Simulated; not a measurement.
A run: SnS with a change (pressure −1 GPa); PBE-D3(BJ) (PAW; 420 eV plane waves; without spin-orbit coupling), earlier PAW set.

Input:

Input:
```yaml
crystal:
  lattice:
    - [2.0273420154, -5.6736678781, 0]
    - [2.0273420154, 5.6736678781, 0]
    - [0, 0, 4.0598695024]
  atoms:
    - { symbol: Sn, position: [0.8768880148, 0.1231119852, 0.25] }
    - { symbol: Sn, position: [0.1231119852, 0.8768880148, 0.75] }
    - { symbol: S, position: [0.6478819707, 0.3521180293, 0.25] }
    - { symbol: S, position: [0.3521180293, 0.6478819707, 0.75] }
basis: { ecutwfc: 420, ecutrho_ratio: 4, xc_grid: 2, fft_grid_basis: typed }
kpoints: { mp_grid: { grid: [9, 9, 8] } }
hamiltonian:
  xc: pbe
  dispersion: d3bj
  pseudopotentials: { paw: { folder: ./paw }, kind: paw }
scf: { occupations: { method: fermi_dirac, width: 0.05 } }
relax: { f_tol: 0.01, max_steps: 60, cell: { stress_tol: 0.02, p_target: -1.0 } }
output: { forces: true, stress: true }
checkpoint: { write: state.ck, write_every: 1000 }
```

Output (explanatory and most iteration lines left out):

```
Relaxation: its limit of steps is 60 (relax.max_steps)
Pseudopotential: Sn, paw, valence charge 14
Pseudopotential: S, paw, valence charge 6
Crystal: 4 atoms, lattice volume = 93.397 Å³
Basis set: ecut = 420 eV, 1833 PW (Γ), exchange–correlation on 90×90×60 points (8 copies of the dense FFT grid, shifted against one another)
Bands: 24, of which v1, the nominal top of the filled ones, is band 20 counted from 1 (19 counted from 0)
Symmetry: 8 space group operations
Space group: Cmcm (ITA 63), of the structure as read, at distance tolerance 4.5e-5 Å
k-points: 125 of 648
Functional: x = pbe(κ = 0.804, μ = 0.2195149727645171), c = pbe(β = 0.06672455060314922)
SCF iter   1: F=—  HF=-13855.940828 eV  |F-HF|=—  |Δ(HF+E_count)|=         —  Δρ=2.27e-2  dr2=5.82e-1  ethr=3.10e-3  ⟨swp⟩=6.9  Hψ=15430  notcnv=0
SCF iter   2: F=—  HF=-13855.826702 eV  |F-HF|=—  |Δ(HF+E_count)|=   1.14e-1  Δρ=1.15e-2  dr2=1.12e-1  ethr=1.46e-3  ⟨swp⟩=2.8  Hψ=5266  notcnv=0
SCF 1 converged in 7 iterations: F = -13855.828136 eV  dr2 = 6.89e-8
relax step   1: F+E_penalty+E_count = -13855.82813649 eV  Δ(F+E_penalty+E_count) = +0.000e0 eV  max|allowed force component| = 5.811e-4 eV/Å  Δτ_max = 0.0000 Å  P = +0.002 GPa  Ω = 93.397 Å³  (7 SCF iters, dr2 threshold 1.00e-7 eV, accepted)
[... steps on the carried basis left out ...]
relax step   7: F+E_penalty+E_count = -13855.81973806 eV  Δ(F+E_penalty+E_count) = -2.323e-4 eV  max|allowed force component| = 1.128e-3 eV/Å  Δτ_max = 0.0000 Å  P = -1.000 GPa  Ω = 95.980 Å³  stress off target by 9.39e-3 GPa  SCF on the basis re-selected at this cell (its energy is not comparable with the rows above)  (5 SCF iters)
SCF converged after 5 iterations
Free energy (F): -13855.819738 eV
Internal energy: -13855.819634 eV  (E = F + TS)
E sigma→0 (E₀):  -13855.819686 eV
Entropy (-TS):   -0.000104 eV (-0.026 meV/atom)
Fermi energy:    8.785661 eV
  E_disp       = -1.373838  (pairwise vdW)
--- Forces (eV/Å), atoms counted from 1 ---
  atom   1  Sn     0.00000000     0.00112836    -0.00000000
  atom   2  Sn    -0.00000000    -0.00112836     0.00000000
  atom   3  S     -0.00000000    -0.00053670    -0.00000000
  atom   4  S      0.00000000     0.00053670     0.00000000
--- Stress (GPa, compression-positive) ---
       -0.994911      -0.000000       0.000000
       -0.000000      -1.009386       0.000000
        0.000000       0.000000      -0.994939
  P = ⅓ Tr σ = -0.9997 GPa (-9.997 kbar)
--- Relaxed structure (6 steps of the walk, 6 accepted, 1 SCFs on fresh bases) ---
  cell:  # Å, volume = 95.9797 Å³
    - [2.039985997573875, -5.75877932860488, -3.338917011375846e-33]
    - [2.039985997573875, 5.75877932860488, -2.8572391075937517e-33]
    - [-6.204079870669583e-33, 1.7233555731145125e-34, 4.084998673989152]
  atoms:
    - { symbol: Sn, position: [0.8751602225583183, 0.12483977744168173, 0.25] }
    - { symbol: Sn, position: [0.12483977744168173, 0.8751602225583183, 0.75] }
    - { symbol: S, position: [0.6493610432323232, 0.35063895676767676, 0.25] }
    - { symbol: S, position: [0.35063895676767676, 0.6493610432323232, 0.75] }
```

Load acts through the strain it causes; cell and atoms are relaxed under it. Stability against distortions was not tested. The cell was made from SnS (space group Cmcm, No. 63; a molecular crystal) by this change: pressure −1 GPa. The D3 term's C6 switches between coordination references near this geometry, which can add small steps to energies.
